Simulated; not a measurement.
The starting structures come from a database of crystals and need not be the phases stable at ambient conditions.

 Where the default PAW files enter, the runs use the earlier of the program's two default sets.

Input:

```
CELL_PARAMETERS angstrom
      4.25374     0.00000     0.00000
      0.00000     8.51186     0.00000
     -0.00454     0.00000     6.01583
ATOMIC_POSITIONS crystal
  Cu 0.54233 0.37360 0.26698
  Cu 0.04233 0.62640 0.76698
  Cu 0.53041 0.87608 0.26958
  Cu 0.03041 0.12392 0.76958
  I  0.04140 0.37517 0.01707
  I  0.54140 0.62483 0.51707
  I  0.03166 0.87474 0.01928
  I  0.53166 0.12526 0.51928
```

Space group of this cell: Pc. The cell is taken as given.

Level of theory: r2SCAN (plane waves, PAW).

The current runs along the normal of the first two printed vectors; no spin-orbit coupling. Scaled by the factor s: both lengths across the current (ions clamped). Meshes 8×4×6 and 8×4 across the current in all rows.

| s | mean pressure (GPa) | band gap (eV) |
|---|---|---|
| 0.98 | 2.1 | ? |
| 1.00 | 0.1 | 1.67 |
| 1.02 | -1.5 | 1.54 |

Task: Take the slope of the band gap against ln s from the two given rows, extrapolate to s = 0.98, and say what the run there gives.

Result: Slope = (1.54 − 1.67) / ln 1.02 = -6.56 eV. The line gives 1.67 + (-6.56) × ln 0.98 = 1.80 eV. The run gives 1.79 eV, slightly under the line; gaps rounded to 0.01 eV don't fix the size of so small a difference.
